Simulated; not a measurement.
The starting structures come from a database of crystals and need not be the phases stable at ambient conditions.

**Evanescent states of GaAs (P6_3mc, wurtzite, not sure to be the ambient phase, 4 atoms a cell, 22.7 Å³ an atom) along the normal of (111)**

Computed with r2SCAN (plane waves, PAW).

No gap correction and no spin-orbit coupling.

Energies count from the valence-band top; κ is the least over a 6×6 mesh across the current.

```csv
E (eV),κ (1/Å),where
0.04,0.022,Γ
0.10,0.037,Γ
0.17,0.045,Γ
0.24,___,Γ
0.32,___,Γ
0.39,___,Γ
0.46,___,Γ
0.53,___,Γ
0.59,___,Γ
0.67,___,Γ
0.73,___,Γ
0.81,0.045,Γ
0.88,0.035,Γ
0.94,0.019,Γ
```

### Question
Fill in the missing entries.

### Answer

- 0.24, κ (1/Å): 0.051
- 0.32, κ (1/Å): 0.055
- 0.39, κ (1/Å): 0.057
- 0.46, κ (1/Å): 0.058
- 0.53, κ (1/Å): 0.058
- 0.59, κ (1/Å): 0.057
- 0.67, κ (1/Å): 0.055
- 0.73, κ (1/Å): 0.051
